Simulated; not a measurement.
The reference is Al₂Au (space group Fm-3m, No. 225; a = 6.0611 Å; relaxed with 0.1 eV smearing). Axes: x, y, z lie along the cube axes.

Level of theory: Kohn–Sham DFT with the PBE functional, run with PAW and 420 eV plane waves, no spin-orbit coupling.

Strains are applied to the cell and any free atomic positions relax.

One change was made to it. Results:

The energy goes up by 4.6 meV/atom; the shortest interatomic distance decreases by 0.013 Å, from 2.625 Å to 2.612 Å; the largest internal atomic displacement comes out as 0.038 Å.

Problem. Which change produced these results?
A. tensor shear ε_xy = +2.00 %
B. tensor shear ε_xy = +1.71 %
C. tensor shear ε_xy = +0.57 %

Solution. A, tensor shear ε_xy = +2.00 %. For comparison, the energy relative to the base in the other runs: tensor shear ε_xy = +0.57 % gives +0.4 meV/atom; tensor shear ε_xy = +1.71 % gives +3.4 meV/atom.

Stability against distortions was not tested.
